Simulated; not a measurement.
## Short convergence ladders for Ag2F (P-3m1, 3 atoms in the cell)

```yaml
crystal:
  lattice:
    - [3.00408, 0.00000, 0.00000]
    - [-1.50204, 2.60161, 0.00000]
    - [0.00000, 0.00000, 5.74282]
  atoms:
    - { symbol: Ag, position: [0.33333, 0.66667, 0.69340] }
    - { symbol: Ag, position: [0.66667, 0.33333, 0.30660] }
    - { symbol: F, position: [0.00000, 0.00000, 0.00000] }
```

Base method: LDA (PW92), default PAW files made with PBE (plane waves).

Base settings: basis.ecutwfc = 420 eV; kpoints.mp_grid.grid = 13 13 6; hamiltonian.xc = lda; hamiltonian.pseudopotentials = {kind: paw} (the program's default PAW files); scf.occupations.method = gaussian; scf.occupations.width = 0.1 eV.

Core times come from one kind of shared machine, to one figure; runs under 30 s give none.

**Zone-centre phonons against the cutoff**

In this ladder: phonons.method = dfpt.

The mesh stays at the base's, so the ladder's end is converged at best in this setting alone.

Frequencies are those of the unrelaxed cell, without the LO-TO term of polar crystals.

Only quantities that move along the ladder and can be compared are tabulated.

```csv
basis.ecutwfc,highest zone-centre frequency (cm⁻¹),lowest optical frequency (cm⁻¹),core time / last (rough)
210 eV,65.5,20.9,0.2
250 eV,166.8,-28.8,0.3
295 eV,239.4,78.6,0.2
355 eV,218.3,72.7,0.5
420 eV,216.4,72.4,0.4
505 eV,216.5,72.4,0.6
630 eV,216.5,72.4,1
```

Coarsest basis.ecutwfc that holds the lowest optical frequency within 10 cm⁻¹ of the last step, with all finer ones: 295 eV, at about 0.2 of the last step's time; the step before is off by 100 cm⁻¹.

Coarsest basis.ecutwfc that holds the highest zone-centre frequency within 10 cm⁻¹ of the last step, with all finer ones: 355 eV; the step before is off by 23 cm⁻¹.

**Zone-centre phonons against the mesh**

In this ladder: phonons.method = dfpt.

Frequencies are those of the unrelaxed cell, without the LO-TO term of polar crystals.

Only quantities that move along the ladder and can be compared are tabulated.

| kpoints.mp_grid.grid | highest zone-centre frequency (cm⁻¹) | lowest optical frequency (cm⁻¹) | core time / last (rough) |
|---|---|---|---|
| 4 4 2 | 212.0 | 73.1 | – |
| 5 5 3 | 215.3 | 69.7 | – |
| 6 6 3 | 217.0 | 72.4 | – |
| 8 8 4 | 217.7 | 72.4 | 0.02 |
| 10 10 5 | 217.7 | 72.5 | 0.04 |
| 12 12 6 | 217.3 | 72.3 | 0.09 |
| 15 15 7 | 217.1 | 72.5 | 0.1 |
| 18 18 9 | 216.9 | 72.4 | 0.6 |
| 23 23 11 | 217.2 | 72.7 | 1 |

Coarsest kpoints.mp_grid.grid that holds the highest zone-centre frequency within 1 cm⁻¹ of the last step, with all finer ones: 6 6 3; the step before is off by 1.9 cm⁻¹.

Coarsest kpoints.mp_grid.grid that holds the lowest optical frequency within 1 cm⁻¹ of the last step, with all finer ones: 6 6 3; the step before is off by 3.1 cm⁻¹.

**The force threshold of a relaxation**

On Ag2F (P3m1, 3 atoms in the cell): one atom moved by 0.15 angstrom.

In this ladder: relax = atoms.

The mesh stays at the base's, so the ladder's end is converged at best in this setting alone.

Only quantities that move along the ladder and can be compared are tabulated.

```csv
relax.f_tol,free energy less the last step's (meV/atom),largest force left (eV/Å),relaxation steps
0.2 eV/Å,1.03,0.1306,3
0.1 eV/Å,0.00,0.0032,4
0.05 eV/Å,0.00,0.0032,4
0.03 eV/Å,0.00,0.0032,5
0.02 eV/Å,0.00,0.0032,5
0.01 eV/Å,0.00,0.0032,5
0.005 eV/Å,0.00,0.0032,5
0.002 eV/Å,0.00,0.0001,6
0.001 eV/Å,0.00,0.0001,6
```

Coarsest relax.f_tol that holds the largest force left within 0.02 eV/Å of the last step, with all finer ones: 0.1 eV/Å; the step before is off by 0.13 eV/Å.

Coarsest relax.f_tol that holds the free energy within 0.2 meV/atom of the last step, with all finer ones: 0.1 eV/Å; the step before is off by 1.0 meV/atom.

On the base run: the starting cell comes from a database of computed structures (which also holds hypothetical and non-ambient phases and stackings), without a prior relaxation at this level. Its lattice was rescaled by up to half a per cent. In the base run, with a pressure of about -8 GPa the cell is away from its equilibrium volume at this level.

Keys are those of the program.
